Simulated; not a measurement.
The reference is SiS2 (space group Ibam, No. 72; a = 6.019 Å, b = 9.396 Å, c = 5.545 Å; made of chains).

Computed with an electronic-structure code, PBEsol, PAW, cutoff 420 eV, scalar-relativistic without spin-orbit coupling.

For the base:

- Width of the top valence band: 0.82 eV
- Gap character: indirect, Σ₀–Γ (11 % along) → G₀–X (50 % along)
- Band gap: 2.80 eV

Now apply this change: every S is replaced by Se; the structure is relaxed again.

Q: What is the electron mass after the change?

A: The electron mass comes out as 0.63 mₑ along a, 0.44 mₑ along b, 1.3 mₑ along c (at X).

Q: How does this affect the width of the top valence band?

A: The width of the top valence band shrinks by 0.056 eV, from 0.82 eV to 0.77 eV.

Q: What happens to the gap character?

A: The gap character changes from indirect, Σ₀–Γ (11 % along) → G₀–X (50 % along) to indirect, Σ₀–Γ (11 % along) → X.

Q: Predict the new band gap.

A: The band gap falls by 1.145 eV (2.80 eV → 1.66 eV).

Effective masses come from finite differences of ±0.01 Å⁻¹. Stability against distortions was not tested. No dispersion term is included in the PBEsol runs.
